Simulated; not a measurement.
Base system: LiCl in the rock salt structure (space group Fm-3m, No. 225; a = 5.150 Å). Axes: x, y, z lie along the cube axes.

All numbers come from plane-wave PAW DFT at the PBE level (unnamed code 420 eV), without spin-orbit coupling.

For the base:

| Item | Result |
|---|---|
| Band gap | 6.26 eV |

Now apply this change: the cell is compressed by 1.50 % along z with no lateral relaxation, atoms relaxed at fixed cell.

Q: What does the calculation give for the band gap and stress after the change?

A: The band gap rises by 0.07 eV (6.26 eV → 6.33 eV); the stress (xx, yy, zz, yz, xz, xy; compression positive) is (0.34, 0.34, 0.85, 0.00, 0.00, 0.00) GPa.

The cells carry an imposed strain or load. Stability against distortions was not tested.
